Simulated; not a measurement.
## Magnetic orders in Rb2MnF5

Take Rb$_{2}$MnF$_{5}$ (space group P4/mmm, No. 123; a = 6.019 Å, c = 4.180 Å; ferromagnetic; a cell from a computed database, its experimental status unchecked) as the base.

Each order is relaxed in cell and atoms; arrows give the starting signs on the magnetic atoms.

Method: PBEsol+U (U_eff on d states: Mn 3.90 eV), PAW, cutoff 420 eV, without spin-orbit coupling.

Notes on the quantities. gap character: in this cell's own zone, which can be folded; energy relative to the base: σ→0.

```json
[
 {"case": "base", "gap character": "direct at A", "largest site moment": "3.30 μB", "band gap": "1.18 eV", "energy relative to the base": "0 meV/atom", "volume per atom": "18.93 Å³"},
 {"case": "↑↓ start, q = (1/2, 1/2, 0), 16 atoms", "gap character": "indirect, A → Z", "largest site moment": "3.30 μB", "band gap": "1.35 eV", "energy relative to the base": "0 meV/atom", "volume per atom": "18.93 Å³"},
 {"case": "↑↓ start, q = (0, 1/2, 0), 16 atoms", "gap character": "direct at S", "largest site moment": "3.30 μB", "band gap": "1.28 eV", "energy relative to the base": "0 meV/atom", "volume per atom": "18.93 Å³"},
 {"case": "non-magnetic", "gap character": "indirect, Z → Γ", "largest site moment": "–", "band gap": "1.33 eV", "energy relative to the base": "+0.365 eV/atom", "volume per atom": "18.01 Å³"},
 {"case": "↑↓ start, q = (0, 1/2, 1/2), 16 atoms", "gap character": "direct at R", "largest site moment": "3.28 μB", "band gap": "2.14 eV", "energy relative to the base": "-5 meV/atom", "volume per atom": "18.90 Å³"},
 {"case": "↑↓ start, q = (0, 0, 1/2), 16 atoms", "gap character": "direct at A", "largest site moment": "3.28 μB", "band gap": "2.04 eV", "energy relative to the base": "-5 meV/atom", "volume per atom": "18.90 Å³"}
]
```

The magnetic state is the one reached from the starting moments; the real material's order can differ, and small cells can't hold many antiferromagnetic ones. Whether these cells are dynamically stable was not tested. A gap here joins edges of opposite spin (a spin-flip gap). Spin-polarised in the final run: ↑↓ start, q = (1/2, 1/2, 0), 16 atoms, base, ↑↓ start, q = (0, 1/2, 0), 16 atoms, ↑↓ start, q = (0, 1/2, 1/2), 16 atoms and ↑↓ start, q = (0, 0, 1/2), 16 atoms; the other runs are not. The U values are a database's picks, fitted on other projectors than the ortho-atomic ones used here. k-point labels follow each cell's own Brillouin zone.
